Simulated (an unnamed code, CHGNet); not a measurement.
For HfGe₂ (Cmcm, No. 63, 6 atoms in the cell; start mp-13683), the machine-learned potential CHGNet 0.3.0 (trained on PBE and PBE+U data) gives:

| Quantity | Result |
|---|---|
| volume per atom | 18.20 Å³/atom |
| enthalpy of formation | -0.614 eV/atom |

Q: What does LDA in the unnamed code (PAW) give for the same quantities?

A: 
- equilibrium volume per atom: 16.95 Å³/atom (drops by 6.9 %)
- formation enthalpy: -0.577 eV/atom (moves by +0.037 eV/atom)

Changes are worked out from the printed values.

Unless a cell is named, each level is at its own relaxed cell (CHGNet 0.3.0 18.20, LDA 16.95 Å³/atom).

Levels without +SOC leave out spin–orbit coupling, which shifts energies and cells of such heavy elements.

Caveats: the relaxation could not lower the start's symmetry, so the cell can be a saddle point above a distorted one (CHGNet 0.3.0, LDA). The unnamed code's density-functional and Hartree–Fock values are scalar-relativistic unless marked +SOC, with PAW data made under PBE.

A start named mp-… is a Materials Project structure, which need not be a measured phase.

The unnamed code is a first-principles code.
